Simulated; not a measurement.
Mg2Sn: pressure 22.5 GPa

The parent structure is Mg$_{2}$Sn (space group Fm-3m, No. 225; a = 6.746 Å).

Now apply this change: cell and atoms relaxed at a pressure of 22.5 GPa.

Computed with DFT with PBEsol, PAW potentials and a 420 eV plane-wave cutoff, scalar-relativistic without spin-orbit coupling. k-mesh 12×12×12 (Γ-centred); smearing 0.05 eV (Fermi–Dirac).

The volume per atom falls by 6.35 Å³ to 19.23 Å³ and the density goes up by 1.20 g/cm³ to 4.82 g/cm³. The lattice parameter a shrinks by 0.612 Å, from 6.746 Å to 6.134 Å. In PBEsol the valence and conduction bands overlap at both pressures, so the computed gap stays zero; at ambient pressure this is a failure of the functional, as real Mg$_{2}$Sn is a narrow-gap semiconductor.

Final structure:

```xyz
3
Lattice="0.0000 3.0668 3.0668 3.0668 0.0000 3.0668 3.0668 3.0668 0.0000" Properties=species:S:1:pos:R:3 pbc="T T T"
Mg     1.5334     1.5334     1.5334
Mg     4.6002     4.6002     4.6002
Sn     0.0000     0.0000     0.0000
```

Load acts through the strain it causes; cell and atoms are relaxed under it. No phonon test of stability was made. No other phases were tried under pressure.
